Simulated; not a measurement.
Here is the system:

```xyz
2
Lattice="3.3996 0.0000 0.0000 0.0000 3.3996 0.0000 1.6998 -1.6998 2.4797" Properties=species:S:1:pos:R:3 pbc="T T T"
Y      0.0000     0.0000     0.0000
N      1.6998     1.6998     0.0000
```

No spin polarisation.

Level of theory: PBE, scalar-relativistic without spin-orbit coupling. Γ-centred 12×12×12 mesh, Fermi–Dirac width 0.05 eV.

Predict the band gap, pressure and valence-band top at Γ.

Band gap: 0.09 eV
Pressure (mean of the normal stresses, compression positive): 5.37 GPa
Valence-band top at Γ (three highest levels, from the VBM): 0.00, 0.00, -0.14 eV

The cells carry an imposed strain or load. No phonon test of stability was made. The cell was made from YN in the rock salt structure (space group Fm-3m, No. 225) by this change: biaxial strain −2.00 %, plane normal [001], relaxed out of plane. A zero or small gap of YN can be the functional's error rather than a property of the material.
